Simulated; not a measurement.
System: CsCl-type CuZn. Method: PBEsol (plane waves, PAW).

Numerical settings: plane-wave cutoff 520 eV, 22×22×22 k mesh, Fermi–Dirac smearing of a width set by the program, no spin polarisation, scalar-relativistic PAW data made under PBE.

Computed at the level's own relaxed cell.

Hill averages of the elastic tensor: K = 136.8 GPa, G = 40.2 GPa. The crystal is strongly anisotropic: the Voigt and Reuss bounds on G are 61.3 and 19.2 GPa. Volume 12.304 Å³/atom, mean atomic mass 64.478 u.

Q: Work out the density, the sound velocities of a polycrystal and the elastic Debye temperature, and Pugh's ratio at this level.

A: ρ = 1.66054 × 64.478/12.304 = 8.702 g/cm³. v_l = √[(K + 4G/3)/ρ] = 4.678 km/s and v_t = √(G/ρ) = 2.149 km/s. The mean follows from 3/v_m³ = 1/v_l³ + 2/v_t³: v_m = 2.421 km/s. Θ_D = (ħ/k_B) v_m (6π²/V)^(1/3) = 76.38 K Å s/km × 2.421 × 1.6884 Å⁻¹ = 312 K, counting all atoms of the cell. With bounds on G so far apart, v_t, Θ_D and K/G are only rough estimates. K/G = 3.40, to be set beside Pugh's rough bound of 1.75 between brittle and ductile metals.
